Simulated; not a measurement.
Take TiSe2 in the CdI2 type structure (space group P-3m1, No. 164; a = 3.543 Å, c = 6.075 Å; layered, stacked along the Cartesian z axis) as the base.

Method: DFT with r2SCAN+rVV10, PAW potentials and a 500 eV plane-wave cutoff, spin-orbit coupling left out.

Base values:

```
Quantity       Value
--------  ----------
Density   5.17 g/cm³
```

The change: the layers are restacked (two layers a cell, second shifted by a/√3 one way, start P-3m1; a/√3 is a third of the long diagonal of a hexagonal layer's cell, and shifts in brackets are in units of the in-plane vectors) and relaxed.

Starting cell:

```
CELL_PARAMETERS angstrom
     -1.77169    -3.06865     0.00000
     -1.77169     3.06865     0.00000
      0.00000     0.00000   -12.15091
ATOMIC_POSITIONS crystal
  Se 0.66667 0.33333 0.00000
  Ti 0.00000 0.00000 0.87480
  Se 0.33333 0.66667 0.74961
  Se 0.00000 0.00000 0.50000
  Ti 0.33333 0.66667 0.37480
  Se 0.66667 0.33333 0.24961
```

**Question.** How does this affect the density and energy relative to the base?

**Answer.** The density decreases by 0.32 g/cm³, from 5.17 g/cm³ to 4.85 g/cm³; the energy goes up by 0.02 eV/atom (to 0.01 eV only: unlike meshes or grids).

Stability against distortions was not tested. The final runs are not spin-polarised.
